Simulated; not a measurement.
# A self-consistent single point of Li2O (Fm-3m, 3 atoms in the cell) with the unnamed code

Computed with HSE06, PAW files made with PBE (plane waves; the unnamed code).

This input was run:

Unnamed-code input:
```yaml
# Li2O
crystal:
  lattice:
    - [0.00000000, 2.38223400, 2.38223400]
    - [2.38223400, 0.00000000, 2.38223400]
    - [2.38223400, 2.38223400, 0.00000000]
  atoms:
    - { symbol: Li, position_ang: [3.57335100, 3.57335100, 3.57335100] }
    - { symbol: Li, position_ang: [1.19111700, 1.19111700, 1.19111700] }
    - { symbol: O, position_ang: [0.00000000, 0.00000000, 0.00000000] }
basis:
  ecutwfc: 420.0 eV
kpoints:
  mp_grid:
    grid: [8, 8, 8]
hamiltonian:
  xc: hse06
  pseudopotentials:
    paw: { folder: ./paw }
    kind: paw
scf:
  occupations:
    method: gaussian
    width: 0.05 eV
output:
  forces: true
  eigenvalues: true
  stress: true
```

Output, abridged:

```
WARN output.stress: scf.convergence.dr2_threshold = 1e-7 eV (the SCF's general default) is looser than the 3e-10 eV advised for a printed stress (1e-10 eV for …
WARN output.stress: scf.exx.energy_threshold = 1e-6 eV is looser than the 3e-8 eV advised for a stress under a hybrid functional (1e-8 eV for each atom of the …
WARN dft: RAYON_NUM_THREADS=1 ignored (pool sized by the plan → 1); use --threads N
Pseudopotentials: kind: paw
Pseudopotential: Li, paw, valence charge 3
Pseudopotential: O, paw, valence charge 6
Crystal: 3 atoms, lattice volume = 27.039 Å³
Basis set: ecut = 420 eV, 531 PW (Γ), exchange–correlation on 48×48×48 points (8 copies of the dense FFT grid, shifted against one another)
Bands: 10, of which v1, the nominal top of the filled ones, is band 6 counted from 1 (5 counted from 0)
Symmetry: 48 space group operations
Space group: Fm-3m (ITA 225), of the structure as read, at distance tolerance 3.0e-5 Å
k-points: 29 of 512
PAW frozen core: O, regenerated for the run's functional, and the local potential with it
Initial density: superposition of atomic densities (chi_scale 0.1, normalization cell, long waves kept (reshape's long-wave potential 0.00 eV rms))
Initial wavefunctions: pseudopotential atomic-orbital guess
Eigensolver: davidson
Functional: x = pbe(κ = 0.804, μ = 0.2195149727645171), c = pbe(β = 0.06672455060314922), warm-up for x = pbe(κ = 0.804, μ = 0.2195149727645171) + 0.25 (exact − pbe) at short range (hse, ω = 0.20786987370883472 Å⁻¹), c = pbe(β = [...]
   [... inner SCF lines left out ...]
SCF 1 stopped early in 3 iterations: F = -979.823084 eV  dr2 = 1.56e-3
Functional: x = pbe(κ = 0.804, μ = 0.2195149727645171) + 0.25 (exact − pbe) at short range (hse, ω = 0.20786987370883472 Å⁻¹), c = pbe(β = 0.06672455060314922); HSE06 as pw.x's `hse` composes it (authors' and Libxc's form: `xc: wpbeh`)
Exchange kernel: α = 0.2500, screened, ω = 0.2079 Å⁻¹, Wigner–Seitz truncation, v(0) = 1046.8870 eV·Å³, q-mesh 8×8×8, nearest image of the exchange supercell L = 26.95 Å, pair-density grid 15×15×15, without the augmentation charges, whose exchange [...]
SCF 2 stopped early in 7 iterations: F = -979.732360 eV  dr2 = 1.56e-6
hybrid outer 1: dexx = +3.745e-3 eV, tail = 8.39e-6 eV
Exchange kernel: α = 0.2500, screened, ω = 0.2079 Å⁻¹, Wigner–Seitz truncation, v(0) = 1046.8870 eV·Å³, q-mesh 8×8×8, nearest image of the exchange supercell L = 26.95 Å, pair-density grid 15×15×15, without the augmentation charges, whose exchange [...]
SCF 3 converged in 3 iterations: F = -979.732439 eV  dr2 = 3.78e-9
hybrid outer 2: dexx = +2.344e-7 eV, tail = 1.18e-8 eV, Δε = 1.15e-3 eV (about 4.91e-5 eV left of the loop's levels)
hybrid SCF converged: 2 outer / 10 inner (+3 warm-up), last move |dexx| = 2.34e-7 eV, tail = 1.18e-8 eV
Stability not checked (fock_operator)
Free energy (F): -979.732439 eV
Frozen-core exchange: fock
Harris-Foulkes:  -979.732439 eV  (|F-HF|=3.12e-9)
Internal energy: -979.732439 eV  (E = F + TS)
E sigma→0 (E₀):  -979.732439 eV
Fermi energy:    4.207288 eV
--- Per-component energies (eV) ---
  E_band       = -209.276522
  E_kinetic    = 203.971057
  E_local      = -603.858853  (includes V_loc(G=0)·N_el)
  E_nonlocal   = 11.990184
  E_hartree    = 201.069678
  E_xc         = -73.683642
  E_vxc        = -93.390436  (∫ρ·V_xc dr)
  E_exx        = -42.409774  (= α·E_x^exact, valence–valence)
  E_paw        = -185.757155  (= ΣΔE_a)
  E_vpaw       = -45.310320  (= ΣTr[D̂ρ^β])
  E_aug_tail   = 0.001266  (compensation charges beyond the density's cutoff)
  E_ewald      = -491.028540
  E_core_change = -0.026660  (= ΣΔE_core)
  E_smearing   = -0.000000  (= −TS)
  E_closure    = -0.000000  (closes the sum)
  Σ components = -979.732439   (vs F -979.732439, Δ=0.00e0)
--- Forces (eV/Å), atoms counted from 1 ---
  atom   1  Li     0.00000000    -0.00000000    -0.00000000
   [... zero for the other atoms too ...]
  max |Σ_I F_I| component: 2.78e-17 eV/Å
--- Stress (GPa, compression-positive) ---
       -8.799572       0.000000       0.000000
        0.000000      -8.799572       0.000000
       -0.000000       0.000000      -8.799572
  P = ⅓ Tr σ = -8.7996 GPa (-87.996 kbar)
  The stress holds the Pulay correction. Without it, at fixed plane waves, as pw.x and ABINIT print it: P = -8.9667 GPa
--- Band table (eV; the first three rows and the last of 29) ---
  k-point 0: bands = ["-44.6128", "-44.3696", "-15.6579", "1.1080", "1.1080", "1.1080", "7.3062", "14.3681", "14.3681", "14.3681"]
  k-point 1: bands = ["-44.6022", "-44.3775", "-15.6267", "0.6129", "1.0397", "1.0397", "7.7482", "14.3480", "14.5728", "14.5728"]
  k-point 2: bands = ["-44.5725", "-44.4006", "-15.5482", "-0.4066", "0.8832", "0.8832", "8.8066", "14.0282", "14.8107", "14.8107"]
  k-point 28: bands = ["-44.4783", "-44.4783", "-15.3653", "-0.5639", "-0.3844", "-0.3844", "9.5655", "12.7257", "16.2681", "16.2681"]
```

The run converged, with 13 iterations in all over 3 SCF loops.

The starting cell comes from a database of computed structures (which also holds hypothetical and non-ambient phases and stackings), without a prior relaxation at this level. Its lattice was rescaled by a random factor within 2.5 % of one. With a pressure of about -9 GPa the cell is away from its equilibrium volume at this level. The unnamed code's pressure includes its estimate of the finite-basis (Pulay) stress.
